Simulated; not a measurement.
**CdSe: response to strain and stress**

Base system: CdSe in the zinc blende structure (space group F-43m, No. 216; a = 6.133 Å). Axes: x, y, z lie along the cube axes.

Atoms relax in every strained cell; under biaxial strain the out-of-plane vector relaxes, under stress the whole cell.

All numbers come from plane-wave PAW DFT at the r2SCAN level (unnamed code 500 eV), without spin-orbit coupling.

Candidates:
(a) biaxial strain −4.63 %, plane normal [001]
(b) shear ε_xz = −2.31 %
(c) biaxial strain +3.82 %, plane normal [110]

Notes on the quantities. energy relative to the base: free energy F.

Problem. Order them by energy relative to the base, highest first.

Solution. (c) biaxial strain +3.82 %, plane normal [110] (+20 meV/atom), (a) biaxial strain −4.63 %, plane normal [001] (+18 meV/atom), (b) shear ε_xz = −2.31 % (+4.3 meV/atom)

A biaxial case was relaxed in a doubled cell and then solved in the primitive one. No symmetry-breaking start was tried, so stability is untested. So far from ambient conditions the real material may have changed phase.
